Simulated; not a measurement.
**Worked energetics: wurtzite AlN(10-10)**

Periodic model of wurtzite AlN(10-10), 3 double layers (cell 9.3 x 10.0 Å; k mesh 1x1x1). These are PBE-D3(BJ) (plane waves to 420 eV, PAW) values and carry that method's errors. The slab states were run without spin polarisation. Saddle heights at 0 K without zero-point terms (NEB or saddle search) between ends relaxed from single starting guesses; cell and mesh not converged. The saddle order is not shown.

The reaction: GeH4 dissociates at its Ge-H bond, H on Al and Ge on N (to an N site 1.8 Å from the first).

The adsorption energy of GeH4 at the start, against the free GeH4 and the surface before it arrives, is -0.57 eV.

Total energies of the cell in eV (only differences have meaning):

| state | energy (eV) |
|---|---|
| start | -37620.002 |
| top of the barrier | -37619.771 |
| end | -37621.383 |

Question: Work out the barrier, the reaction energy, the back barrier, whether reaction or desorption wins, the rate at 523 K and the temperature at which it reaches one per second, for an assumed prefactor of 1e13 per second.

Answer: Barrier = -37619.771 - (-37620.002) = 0.23 eV. Reaction energy = -37621.383 - (-37620.002) = -1.38 eV. Back barrier = -37619.771 - (-37621.383) = 1.61 eV.
Against the free GeH4 and the slab the top lies at adsorption energy + barrier = -0.57 + 0.23 = -0.34 eV, below the separated reactants, so on energy alone an adsorbed molecule reacts more readily than it leaves.
With equal prefactors, reaction over desorption at 523 K = exp((0.57 - 0.23) / 0.0451) = about 10^3.3; desorption usually has the larger prefactor, which lowers this ratio.
With an assumed prefactor of 1e13 per second, the rate at 523 K (kT = 0.0451 eV) is 1e13 x exp(-0.23 / 0.0451) = about 10^10.8 per second, and it reaches one per second at T = 0.23 / (8.617e-5 x ln 1e13) = about 90 K. A hydrogen atom moves in this step, so zero-point energy and tunnelling, left out here, usually make it faster, above all at low temperature.
